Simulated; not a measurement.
Subject: the strain energy of Ge, cell A over cell B. The value is E(A) − E(B), in meV per atom.

A: Ge (distorted diamond, Imma), 4 atoms in the cell, strained: lattice held at the given values, k-point mesh 5×8×7 on the run's own vectors.
```
CELL_PARAMETERS angstrom
      5.56100     0.00000     0.00000
      0.00000     3.93222     0.00000
      0.00000     0.00000     4.07060
ATOMIC_POSITIONS crystal
  Ge 0.99729 0.00000 0.00000
  Ge 0.25271 0.50000 0.00000
  Ge 0.49729 0.50000 0.50000
  Ge 0.75271 0.00000 0.50000
```

B: Ge (diamond, Fd-3m), 2 atoms in the cell, k-point mesh 10×10×10 on the run's own vectors.
```yaml
crystal:
  lattice:
    - [0.00000, 2.88099, 2.88099]
    - [2.88099, 0.00000, 2.88099]
    - [2.88099, 2.88099, 0.00000]
  atoms:
    - { symbol: Ge, position: [0.50000, 0.50000, 0.50000] }
    - { symbol: Ge, position: [0.75000, 0.75000, 0.75000] }
```

Plane-wave PAW calculations with the program, its PAW set soft_1, cutoff 420 eV, 500 eV for r2SCAN. The structures are at rest with PBE, within the held lattices; other levels are single points on them. HSE06 runs on coarser k-point meshes, mended by the PBE difference between the two meshes. Neutral cells; Fermi-Dirac smearing of at most 0.05 eV in the solids, energies taken to zero width. The lattices are those relaxed with PBE or held as stated, so at other levels the solids can be strained, which adds to the spread. A dispersion term (D3(BJ), or D4 for r2SCAN) was computed beside these levels and is taken off wherever the name lacks it. Space groups of crystals are read within 0.01 Å. No zero-point or thermal terms. The state moves with the level: A is free of partly filled levels with HSE06 but metallic or partly filled with PBE.

Levels: PBE, LDA, RPBE, r2SCAN, r2SCAN+D4, HSE06.

Problem. Do the levels agree on which is lower?

Solution. Ge (diamond, Fd-3m) (B): PBE (31), RPBE (49); Ge (distorted diamond, Imma) (A): LDA (-19), r2SCAN+D4 (-7); too close to call: r2SCAN (1), HSE06 (4) (values in meV/atom; within 4 meV/atom of zero counts as too close to call). The levels shown span 68 meV/atom, from LDA (-19) to RPBE (49). They disagree on the sign. This doesn't mean that LDA prefers a distorted crystal to diamond at its own best lattice: A is the denser cell, and B is held at PBE's lattice, which is too wide for LDA, so the negative value comes from B being stretched there.
